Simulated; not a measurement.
The starting structures come from a database of crystals and need not be the phases stable at ambient conditions.

Input:

```
CELL_PARAMETERS angstrom
      3.00107     0.00000     0.00000
      0.00000     3.00107     0.00000
      0.00000     0.00000     3.34348
ATOMIC_POSITIONS crystal
  Mn 0.00000 0.00000 0.00000
  Pd 0.50000 0.50000 0.50000
```

Space group of this cell: P4/mmm. The cell is taken as given; by LDA its mean pressure is -11.9 GPa.

Signs of the converged moments (0: under 0.4 μB), in the order of the atoms: + 0.

The collinear ferromagnetic order is imposed and was not compared with others. The moments are laid along axes of the conventional cell, in Cartesian components: c = (0.00, 0.00, 1.00); a = (1.00, 0.00, 0.00); a+b = (0.71, 0.71, 0.00). Mesh 16×16×16, Fermi-Dirac width 0.05 eV; energies are free energies at that width, and shape anisotropy is left out.

### Question
How large is the magnetocrystalline anisotropy by the program with LDA with self-consistent spin-orbit coupling?

### Answer
Small: the directions lie within 0.07 meV a cell, under 0.1 meV a magnetic atom, which this mesh doesn't resolve reliably.
